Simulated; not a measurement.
Step 2 of the relaxation of Al vacancy + Ta on the Al site in fcc Al, charge 0: positions (Å) and forces (eV/Å). Level of theory: PBE, PAW (plane waves to 420 eV). 4×4×4 shifted k-points, no spin polarisation. The relaxation began from host sites. No random moves were made, so the site's symmetry is held.

```
107
Lattice="12.1259 0.0000 0.0000 0.0000 12.1259 0.0000 0.0000 0.0000 12.1259" Properties=species:S:1:pos:R:3:forces:R:3 pbc="T T T"
Ta     0.0000     2.0828     2.0828    0.0000   -0.2561   -0.2561
Al     1.9308     0.0421     1.9563    0.0453   -0.0985    0.0541
Al     1.9308     1.9563     0.0421    0.0453    0.0541   -0.0985
Al     0.0000     0.0419     3.9963    0.0000   -0.0960    0.1074
Al     0.0000     2.0179     6.0913    0.0000    0.0014    0.0352
Al     1.9997     0.0193     6.0513    0.0061   -0.0084   -0.0062
Al     1.9876     2.0202     4.0114    0.1493   -0.0037    0.1280
Al     0.0000     0.0042     8.1028    0.0000   -0.0073   -0.0301
Al     0.0000     1.9665    10.1605    0.0000    0.0444   -0.0876
Al     1.9711    -0.0036    10.1497    0.0462    0.0200   -0.0357
Al     2.0106     2.0131     8.0980    0.0158    0.0089    0.0000
Al     0.0000     3.9963     0.0419    0.0000    0.1074   -0.0960
Al     0.0000     6.0913     2.0179    0.0000    0.0352    0.0014
Al     1.9876     4.0114     2.0202    0.1493    0.1280   -0.0037
Al     1.9997     6.0513     0.0193    0.0061   -0.0062   -0.0084
Al     0.0000     4.0110     4.0110    0.0000    0.2193    0.2193
Al     0.0000     6.0612     6.0612    0.0000    0.0102    0.0102
Al     1.9982     4.0209     6.0554    0.0086    0.0083    0.0147
Al     1.9982     6.0554     4.0209    0.0086    0.0147    0.0083
Al     0.0000     4.0207     8.1055    0.0000    0.0124    0.0111
Al     0.0000     6.0537    10.1153    0.0000    0.0112   -0.0159
Al     1.9945     4.0093    10.1279    0.0057    0.0040    0.0083
Al     2.0141     6.0540     8.0882    0.0178    0.0070   -0.0103
Al     0.0000     8.1028     0.0042    0.0000   -0.0301   -0.0073
Al     0.0000    10.1605     1.9665    0.0000   -0.0876    0.0444
Al     2.0106     8.0980     2.0131    0.0158    0.0000    0.0089
Al     1.9711    10.1497    -0.0036    0.0462   -0.0357    0.0200
Al     0.0000     8.1055     4.0207    0.0000    0.0111    0.0124
Al     0.0000    10.1153     6.0537    0.0000   -0.0159    0.0112
Al     2.0141     8.0882     6.0540    0.0178   -0.0103    0.0070
Al     1.9945    10.1279     4.0093    0.0057    0.0083    0.0040
Al     0.0000     8.0947     8.0947    0.0000    0.0008    0.0008
Al     0.0000    10.1510    10.1510    0.0000   -0.0565   -0.0565
Al     2.0124     8.0860    10.1122    0.0151   -0.0142   -0.0149
Al     2.0124    10.1122     8.0860    0.0151   -0.0149   -0.0142
Al     4.0235     0.0119     0.0119    0.0127   -0.0004   -0.0004
Al     4.0497     2.0131     2.0131    0.0419    0.0096    0.0096
Al     6.0629     0.0054     2.0137    0.0000   -0.0133    0.0072
Al     6.0629     2.0137     0.0054    0.0000    0.0072   -0.0133
Al     4.0135     0.0208     4.0032   -0.0058   -0.0116    0.0058
Al     4.0330     2.0164     6.0594    0.0192   -0.0008    0.0126
Al     6.0629     0.0024     6.0521    0.0000   -0.0116    0.0082
Al     6.0629     2.0158     4.0311    0.0000    0.0092    0.0284
Al     4.0207     0.0011     8.0954    0.0127   -0.0085   -0.0064
Al     4.0222     2.0106    10.1214    0.0186    0.0073   -0.0239
Al     6.0629     0.0015    10.1133    0.0000   -0.0098   -0.0223
Al     6.0629     2.0127     8.0894    0.0000   -0.0003   -0.0014
Al     4.0135     4.0032     0.0208   -0.0058    0.0058   -0.0116
Al     4.0330     6.0594     2.0164    0.0192    0.0126   -0.0008
Al     6.0629     4.0311     2.0158    0.0000    0.0284    0.0092
Al     6.0629     6.0521     0.0024    0.0000    0.0082   -0.0116
Al     4.0282     4.0242     4.0242    0.0122    0.0072    0.0072
Al     4.0243     6.0487     6.0487    0.0081    0.0016    0.0016
Al     6.0629     4.0360     6.0573    0.0000    0.0154    0.0120
Al     6.0629     6.0573     4.0360    0.0000    0.0120    0.0154
Al     4.0346     4.0349     8.0891    0.0161    0.0218   -0.0094
Al     4.0212     6.0453    10.1260    0.0065   -0.0077   -0.0036
Al     6.0629     4.0301    10.1159    0.0000    0.0252   -0.0119
Al     6.0629     6.0482     8.0908    0.0000    0.0204   -0.0099
Al     4.0207     8.0954     0.0011    0.0127   -0.0064   -0.0085
Al     4.0222    10.1214     2.0106    0.0186   -0.0239    0.0073
Al     6.0629     8.0894     2.0127    0.0000   -0.0014   -0.0003
Al     6.0629    10.1133     0.0015    0.0000   -0.0223   -0.0098
Al     4.0346     8.0891     4.0349    0.0161   -0.0094    0.0218
Al     4.0212    10.1260     6.0453    0.0065   -0.0036   -0.0077
Al     6.0629     8.0908     6.0482    0.0000   -0.0099    0.0204
Al     6.0629    10.1159     4.0301    0.0000   -0.0119    0.0252
Al     4.0252     8.0835     8.0835    0.0206   -0.0094   -0.0094
Al     4.0321    10.1149    10.1149    0.0087   -0.0039   -0.0039
Al     6.0629     8.0838    10.1242    0.0000   -0.0159   -0.0174
Al     6.0629    10.1242     8.0838    0.0000   -0.0174   -0.0159
Al     8.1024     0.0119     0.0119   -0.0127   -0.0004   -0.0004
Al     8.0762     2.0131     2.0131   -0.0419    0.0096    0.0096
Al    10.1951     0.0421     1.9563   -0.0453   -0.0985    0.0541
Al    10.1951     1.9563     0.0421   -0.0453    0.0541   -0.0985
Al     8.1124     0.0208     4.0032    0.0058   -0.0116    0.0058
Al     8.0929     2.0164     6.0594   -0.0192   -0.0008    0.0126
Al    10.1261     0.0193     6.0513   -0.0061   -0.0084   -0.0062
Al    10.1382     2.0202     4.0114   -0.1493   -0.0037    0.1280
Al     8.1051     0.0011     8.0954   -0.0127   -0.0085   -0.0064
Al     8.1037     2.0106    10.1214   -0.0186    0.0073   -0.0239
Al    10.1547    -0.0036    10.1497   -0.0462    0.0200   -0.0357
Al    10.1153     2.0131     8.0980   -0.0158    0.0089    0.0000
Al     8.1124     4.0032     0.0208    0.0058    0.0058   -0.0116
Al     8.0929     6.0594     2.0164   -0.0192    0.0126   -0.0008
Al    10.1382     4.0114     2.0202   -0.1493    0.1280   -0.0037
Al    10.1261     6.0513     0.0193   -0.0061   -0.0062   -0.0084
Al     8.0976     4.0242     4.0242   -0.0122    0.0072    0.0072
Al     8.1016     6.0487     6.0487   -0.0081    0.0016    0.0016
Al    10.1277     4.0209     6.0554   -0.0086    0.0083    0.0147
Al    10.1277     6.0554     4.0209   -0.0086    0.0147    0.0083
Al     8.0913     4.0349     8.0891   -0.0161    0.0218   -0.0094
Al     8.1047     6.0453    10.1260   -0.0065   -0.0077   -0.0036
Al    10.1314     4.0093    10.1279   -0.0057    0.0040    0.0083
Al    10.1117     6.0540     8.0882   -0.0178    0.0070   -0.0103
Al     8.1051     8.0954     0.0011   -0.0127   -0.0064   -0.0085
Al     8.1037    10.1214     2.0106   -0.0186   -0.0239    0.0073
Al    10.1153     8.0980     2.0131   -0.0158    0.0000    0.0089
Al    10.1547    10.1497    -0.0036   -0.0462   -0.0357    0.0200
Al     8.0913     8.0891     4.0349   -0.0161   -0.0094    0.0218
Al     8.1047    10.1260     6.0453   -0.0065   -0.0036   -0.0077
Al    10.1117     8.0882     6.0540   -0.0178   -0.0103    0.0070
Al    10.1314    10.1279     4.0093   -0.0057    0.0083    0.0040
Al     8.1007     8.0835     8.0835   -0.0206   -0.0094   -0.0094
Al     8.0938    10.1149    10.1149   -0.0087   -0.0039   -0.0039
Al    10.1135     8.0860    10.1122   -0.0151   -0.0142   -0.0149
Al    10.1135    10.1122     8.0860   -0.0151   -0.0149   -0.0142
```

The cell's energy here lies 0.039 eV above the relaxed end, reached after 4 steps.
